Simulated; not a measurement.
The reference is PbS (space group Cmcm, No. 63; a = 4.1113 Å, b = 11.6263 Å, c = 4.2692 Å; a cell from a computed database, its experimental status unchecked; a molecular crystal). Axes: x, y, z lie along a, b, c of the conventional cell.

Computed with PBE-D3(BJ), PAW, 420 eV (no spin-orbit coupling), earlier PAW set.

It is then changed as follows: the cell is scaled by 1.0131 in all directions; the atoms relax in the strained cell.

**Question.** Predict the stress tensor and what it implies for the stiffness.

**Answer.** Stress of the strained cell less that of the base (GPa, compression positive):
```
  -1.77    0.00    0.00
   0.00   -0.91    0.00
   0.00    0.00   -1.89
```

Then B = −ΔP/(ΔV/V₀) with ΔV/V₀ = 0.0398 gives secant stiffness values (nonlinear terms included at this strain): B (at held cell shape, above the free-shape value) ≈ 38 GPa.

As a check, the harmonic strain energy −½ V₀ Δσ:ε is 4.8 meV/atom; the computed energy rise is 5.0 meV/atom.

Stability against distortions was not tested. The program warned that a D3 coordination switch lies within reach, so dispersion energies are less smooth here. This is not the structure that PbS has at room temperature and ambient pressure.
